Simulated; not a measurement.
A 64-atom cell of B on the Si site in silicon, charge −1, off equilibrium (a step of a relaxation). Method: PBE, PAW (plane waves to 420 eV). 2×2×2 shifted k-points, no spin polarisation. The relaxation began from host sites, with small random moves.

```
64
Lattice="10.940 0.000 0.000 0.000 10.940 0.000 0.000 0.000 10.940" Properties=species:S:1:pos:R:3 pbc="T T T"
B     -0.001    -0.022    -0.004
Si     0.035     2.737     2.704
Si     1.283     1.284     1.298
Si     1.363     4.103     4.099
Si     2.712     0.046     2.718
Si     2.698     2.691     0.031
Si     4.104     1.362     4.100
Si     4.100     4.094     1.357
Si    -0.004     0.005     5.476
Si     0.005     2.729     8.229
Si     1.372     1.372     6.843
Si     1.362     4.096     9.583
Si     2.705     0.009     8.225
Si     2.734     2.733     5.460
Si     4.096     1.366     9.574
Si     4.100     4.098     6.838
Si    -0.010     5.478     0.000
Si     0.004     8.239     2.689
Si     1.368     6.849     1.360
Si     1.365     9.579     4.097
Si     2.735     5.469     2.734
Si     2.708     8.242    -0.046
Si     4.100     6.838     4.099
Si     4.090     9.579     1.368
Si    -0.004     5.469     5.469
Si    -0.003     8.229     8.204
Si     1.360     6.841     6.838
Si     1.281     9.645     9.655
Si     2.728     5.471     8.209
Si     2.732     8.207     5.475
Si     4.098     6.839     9.585
Si     4.099     9.588     6.844
Si     5.467    -0.002     0.004
Si     5.473     2.730     2.727
Si     6.854     1.357     1.364
Si     6.841     4.102     4.104
Si     8.256    -0.034     2.713
Si     8.230     2.682    -0.015
Si     9.582     1.373     4.091
Si     9.566     4.093     1.362
Si     5.468     0.000     5.470
Si     5.468     2.732     8.211
Si     6.839     1.357     6.840
Si     6.842     4.094     9.581
Si     8.219    -0.005     8.237
Si     8.207     2.729     5.470
Si     9.689     1.257     9.651
Si     9.579     4.096     6.839
Si     5.466     5.468     0.002
Si     5.472     8.213     2.735
Si     6.840     6.841     1.356
Si     6.845     9.587     4.098
Si     8.207     5.473     2.732
Si     8.206     8.239     0.012
Si     9.585     6.843     4.093
Si     9.677     9.642     1.267
Si     5.469     5.474     5.469
Si     5.467     8.205     8.210
Si     6.842     6.844     6.839
Si     6.847     9.578     9.579
Si     8.204     5.468     8.208
Si     8.212     8.207     5.467
Si     9.566     6.849     9.566
Si     9.573     9.571     6.847
```

Which atoms (counted from 1) feel the largest forces, and how much energy is released by the end of this relaxation?


| atom | Fx | Fy | Fz | size (eV/Å) |
|---|---|---|---|---|
| Si3 | -0.80 | -0.73 | -0.77 | 1.33 |
| Si28 | -0.76 | 0.84 | 0.40 | 1.20 |
| Si56 | 0.47 | 0.74 | -0.65 | 1.09 |
| Si47 | 0.45 | -0.50 | 0.63 | 0.92 |
| Si22 | 0.07 | -0.14 | 0.34 | 0.38 |
Relaxation lowers the energy by 0.36 eV.
